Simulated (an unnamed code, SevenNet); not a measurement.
For ZnCl2 (I-42d, No. 122), the machine-learned potential SevenNet-l3i5 (trained on PBE and PBE+U data) gives:

lattice parameter a: 6.099 Å
lattice parameter c: 9.740 Å

Task: What does LDA in the unnamed code (PAW) give for the same quantities?

Result: 
- lattice constant a: 5.160 Å (decreases by 15 %)
- lattice parameter c: 10.126 Å (goes up by 4.0 %)

Changes are worked out from the printed values.

Unless a cell is named, each level is at its own relaxed cell (SevenNet-l3i5 30.19, LDA 22.47 Å³/atom).

The unnamed code's density-functional and Hartree–Fock values are scalar-relativistic unless marked +SOC, with PAW data made under PBE.

The unnamed code is an electronic-structure program.
